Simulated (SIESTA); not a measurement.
SIESTA run on Cr2O3 (R-3c, 10 atoms in the cell): self-consistent single point.

Method: SIESTA 5.4.2 with LDA PW92+U, numerical atomic orbitals DZP, PseudoDojo LDA standard norm-conserving potentials (rewritten from UPF to PSML).

```
Cr2O3
1.0
    2.48686     1.43579     4.47757
   -2.48686     1.43579     4.47757
    0.00000    -2.87158     4.47757
Cr O
4 6
Direct
  0.34985   0.34985   0.34985
  0.65015   0.65015   0.65015
  0.15015   0.15015   0.15015
  0.84985   0.84985   0.84985
  0.55170   0.25000   0.94830
  0.44831   0.75000   0.05169
  0.94830   0.55170   0.25000
  0.05169   0.44831   0.75000
  0.25000   0.94830   0.55170
  0.75000   0.05169   0.44831
```
Moments meant for the start (each program seeds them in its own way; μB, in the order of the atoms Cr Cr Cr Cr O O O O O O): 3.0 3.0 3.0 3.0 0.0 0.0 0.0 0.0 0.0 0.0.

Reference input (self-consistent single point, DFT, LDA PW92, numerical atomic orbitals DZP, PseudoDojo LDA standard norm-conserving potentials (rewritten from UPF to PSML)): XC.functional = LDA; XC.authors = PW92; potentials = PseudoDojo LDA standard; PAO.BasisSize = DZP; PAO.EnergyShift = 0.01 Ry; MeshCutoff = 300 Ry; kgrid.MonkhorstPack = 4 4 4; OccupationFunction = FD; ElectronicTemperature = 0.1 eV; Spin = polarized; MaxSCFIterations = 150; SCF.Mixer.Method = Broyden. This run's input differs from it in these lines:

```diff
@@ -55,2 +55,11 @@
 %endblock DM.InitSpin
+DFTU.ProjectorGenerationMethod 2
+DFTU.CutoffNorm              0.9
+DFTU.FirstIteration          true
+%block DFTU.proj
+  Cr 1
+  n=3 2
+  4.00 0.00
+  0.00 0.00
+%endblock DFTU.proj
```

The program printed (abridged):

```
        iscf     Eharris(eV)        E_KS(eV)     FreeEng(eV)     dDmax    Ef(eV) dHmax(eV)
   scf:    1   -12182.953424   -12305.410991   -12305.465902  0.648620  0.669679 21.992197
     spin moment: {S} , |S| = {        0.0        0.0   11.87780 }    11.87780
   scf:    2   -12365.933089   -12337.682596   -12337.688758  0.227514 -0.478350 15.684591
     spin moment: {S} , |S| = {        0.0        0.0   11.99666 }    11.99666
   scf:    3   -12365.206704   -12365.466987   -12365.467617  0.499491 -3.264509  2.749741
     spin moment: {S} , |S| = {        0.0        0.0   11.99999 }    11.99999
   [... lines left out ...]
     spin moment: {S} , |S| = {        0.0        0.0   12.00000 }    12.00000
hubbard_term: recalculating local occupations   21
hubbard_term: maximum change in local occup.    0.000511
   scf:   28   -12366.918319   -12366.918319   -12366.918335  0.000010 -4.000139  0.000409
     spin moment: {S} , |S| = {        0.0        0.0   12.00000 }    12.00000
hubbard_term: recalculating local occupations   22
hubbard_term: maximum change in local occup.    0.000514
   scf:   29   -12366.918320   -12366.918320   -12366.918336  0.000007 -4.000168  0.000314
     spin moment: {S} , |S| = {        0.0        0.0   12.00000 }    12.00000
SCF Convergence by DM+H criterion
max |DM_out - DM_in|         :     0.0000067327
max |H_out - H_in|      (eV) :     0.0003135759
DFT+U population converged by dTol_pop criteria:
max |pop(DFT+U)_i - pop(DFT+U)_j|:     0.0005135489
SCF cycle converged after 29 iterations

Using DM_out to compute the final energy and forces
hubbard_term: recalculating local occupations   23
hubbard_term: maximum change in local occup.    0.000514
hubbard_term: recalculating Hamiltonian and forces

siesta: E_KS(eV) =           -12366.9134

siesta: E_KS - E_eggbox =    -12366.9134

siesta: Atomic forces (eV/Ang):
     1   -0.000000   -0.000001    0.055637
     2    0.000000    0.000001   -0.055637
     3   -0.000000    0.000001   -0.055637
     4    0.000000   -0.000001    0.055637
     5   -0.085227   -0.147618    0.000000
   [... lines left out ...]
siesta: FreeEng =    -12366.913417
siesta: Cell volume =         95.925668 Ang**3
siesta:           2.32284324         -4.95502126  kBar
   [... lines left out ...]
     3     0.841766   13.158234    3.197906  Cr
     4     0.841766   13.158234    3.197906  Cr
     5    -0.561177    6.561177   -0.131938  O
     6    -0.561177    6.561177   -0.131938  O
     7    -0.561177    6.561177   -0.131938  O
     8    -0.561177    6.561177   -0.131938  O
     9    -0.561177    6.561177   -0.131938  O
    10    -0.561177    6.561177   -0.131938  O
 Total     0.000000               12.000000
```

The run converged in 29 iterations. Against the reference run the pressure goes from -8.83 to 0.23 GPa, the largest force goes from 0.147 to 0.170 eV/Å, the gap on the mesh goes from 0.368 to 2.186 eV and the size of the net moment moves little (1.19 to 1.20 μB/atom).

The starting cell comes from a database of computed structures (which also holds hypothetical and non-ambient phases and stackings), without a prior relaxation at this level. Its lattice was rescaled by a random factor within 2.5 % of one. Both runs are ferromagnetic, with all Cr moments parallel, as set at the start. The ground state of Cr2O3 is antiferromagnetic, and that order was not run here, so the gaps, forces and pressures belong to the ferromagnetic state. With U or open f shells several self-consistent states can exist. Values carry the incompleteness of an atom-centred basis.

Cost on one core of a shared machine: roughly 2 min.
